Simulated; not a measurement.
Consider the following.

End structure of monolayer 1H MoS2:

```
CELL_PARAMETERS angstrom
      3.18465     0.00000     0.00000
     -1.59233     2.75799     0.00000
      0.00000     0.00000    22.50000
ATOMIC_POSITIONS crystal
  Mo 0.33333 0.66667 0.50000
  S  0.66667 0.33333 0.56945
  S  0.66667 0.33333 0.43055
```

Slab: 3 atoms; k 12x12x1, smearing 0.025 eV, dipole-corrected; single point; on the structure that PBE left under its start's symmetry; no spin, no spin-orbit, no U.

Problem. Estimate the gap of the slab on its k-mesh that the program with r2SCAN, at the PBE geometry returns for this input.

Solution. 1.74 eV

Problem. What is the computed highest filled level below the top vacuum level (r2SCAN, at the PBE geometry)?

Solution. 6.13 eV
